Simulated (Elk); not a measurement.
Input and output of a self-consistent single point for Ti2HC (R-3m, 4 atoms in the cell) (Elk).

Computed with PBEsol, all-electron FP-LAPW, Elk's shipped species files, APW+lo basis with extra local orbitals (Elk 10.2.4).

```
CELL_PARAMETERS angstrom
      1.54828     0.89390     4.79488
     -1.54828     0.89390     4.79488
      0.00000    -1.78780     4.79488
ATOMIC_POSITIONS crystal
  Ti 0.75606 0.75606 0.75606
  Ti 0.24394 0.24394 0.24394
  H  0.00000 0.00000 0.00000
  C  0.50000 0.50000 0.50000
```

Reference input (self-consistent single point, DFT, LDA (PW92), all-electron FP-LAPW, Elk's shipped species files, APW+lo basis with extra local orbitals): rgkmax = 8; stype = 0; swidth = 0.00183747 Ha; ngridk = 7 7 7; tforce = true; gmaxvr = 18 1/bohr; lmaxapw = 10; lmaxo = 8; nxlo = 2; lorbcnd = true; lradstp = 2; nrmtscf = 2. This run's input differs from it in these lines:

```diff
@@ -2,2 +2,5 @@
   0
+
+xctype
+  22
```

Output (repeated stretches shortened):

```
│ Self-consistent loop started │
│ Loop number : 1 │
 total energy                :     -1743.14221569
│ Loop number : 2 │
 total energy                :     -1743.28364235
RMS change in Kohn-Sham potential (target) :    82.51622831     (  0.1000000000E-05)
Absolute change in total energy (target)   :   0.1414266608     (  0.1000000000E-03)
│ Loop number : 3 │
 total energy                :     -1741.84278115
RMS change in Kohn-Sham potential (target) :    31.46187027     (  0.1000000000E-05)
Absolute change in total energy (target)   :    1.405504531     (  0.1000000000E-03)
│ Loop number : 4 │
   [... lines left out ...]
Absolute change in total energy (target)   :   0.1564796457E-04 (  0.1000000000E-03)
│ Loop number : 20 │
 total energy                :     -1744.39867332
RMS change in Kohn-Sham potential (target) :   0.3481102978E-05 (  0.1000000000E-05)
Absolute change in total energy (target)   :   0.5228295095E-05 (  0.1000000000E-03)
│ Loop number : 21 │
 total energy                :     -1744.39867425
RMS change in Kohn-Sham potential (target) :   0.6096901430E-06 (  0.1000000000E-05)
Absolute change in total energy (target)   :   0.3758582352E-06 (  0.1000000000E-03)
Convergence targets achieved

│ Loop number : 22 │

Energies :
 Fermi                       :     0.368664271333
 total energy                :     -1744.39867424

Density of states at Fermi energy :    97.94199085
 (states/Hartree/unit cell)

Estimated indirect band gap :   0.1082391779E-02
 from k-point     29 to k-point     30
Estimated direct band gap   :   0.1366549162E-01
 at k-point     39

Charges :
 core                        :    22.00000000
 valence                     :    29.00000000
 interstitial                :    4.869030955
 muffin-tins (core leakage)
  species :    1 (Ti)
   atom    1                 :    20.17138985     (  0.3467665266E-08)
   atom    2                 :    20.17138985     (  0.3467665266E-08)
  species :    2 (H)
   atom    1                 :   0.7749113468     (   0.000000000    )
   [... lines left out ...]
   total force               :    -0.00000000   -0.00000000   -0.00000000
   total magnitude           :     0.00000000
 species :    3 (C)
  atom :    1
   Hellmann-Feynman          :    -0.00000000    0.00000000    0.00000000
   IBS                       :     0.00000000   -0.00000000   -0.00000000
   total force               :     0.00000000   -0.00000000   -0.00000000
   total magnitude           :     0.00000000
```

The run converged in 22 iterations. The count includes the last loop, which Elk runs after its targets are met. 

The starting cell comes from a database of computed structures (which also holds hypothetical and non-ambient phases and stackings), without a prior relaxation at this level. Spin polarisation is off. Values depend on the basis (sphere radii, cutoffs, local orbitals), which need not be converged. The log's line on a gap gives a spacing of levels on this mesh, which the program prints for metals too.

Cost on one core of a shared machine: roughly 3 min.
